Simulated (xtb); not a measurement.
xtb 6.7.1, GFN2-xTB: Bi(NMe2)2(TeH) (C[N](C)[Bi]([TeH])[N](C)C), 21 atoms. The geometry is a generated start, not checked to be a minimum at this level.

```json
{
 "method": "GFN2-xTB",
 "--acc": "1 (default)",
 "--etemp (K)": "300 (default)",
 "detailed input (--input)": "none: ANC optimiser, Lindh (1995) Hessian, microcycle=20, maxdispl=1.0, hlow=0.01 (default)",
 "basis_functions": "51",
 "valence_electrons": "50"
}
```

```xyz
21

Bi     1.1324    -0.2262     1.0523
N     -0.3745    -1.3394    -0.0492
C     -1.7268    -1.0432     0.3450
C     -0.1478    -2.7610    -0.1093
H     -2.4248    -1.4431    -0.3983
H     -1.9982    -1.4782     1.3244
H     -1.8660     0.0352     0.3997
H     -0.3280    -3.2704     0.8543
H     -0.8189    -3.2061    -0.8499
H      0.8787    -2.9545    -0.4195
N      0.6834     1.6535     0.1263
C      0.0408     2.6343     0.9611
C      0.1405     1.6302    -1.2050
H      0.1002     3.6181     0.4848
H     -1.0265     2.4204     1.1474
H      0.5541     2.6887     1.9219
H     -0.9315     1.3865    -1.2330
H      0.2788     2.6097    -1.6756
H      0.6651     0.8848    -1.7973
Te     2.9701    -0.7354    -0.9654
H      4.1990    -1.1039     0.0853
```

The structure is relaxed from this start with --opt LEVEL for the levels crude, sloppy, loose, lax, normal, tight, vtight, extreme, once each. Up to the end of the extreme run atoms move by at most 0.18 Å along an axis.

**Question.** What is the loosest level that ends within 1 meV of the extreme run, and how many cycles does it take?

**Answer.** normal: 14 cycles against 22, ending 0.060 meV above.

| level | cycles | energy above the extreme run (meV) | gradient norm (eV/Å) |
|---|---|---|---|
| crude | 1 | 3.1 | 0.13 |
| sloppy | 1 | 3.1 | 0.13 |
| loose | 1 | 3.1 | 0.13 |
| lax | 4 | 2.2 | 0.034 |
| normal | 14 | 0.060 | 0.026 |
| tight | 16 | 0.014 | 0.020 |
| vtight | 20 | under 0.01 | 0.015 |
| extreme | 22 | — | 0.013 |
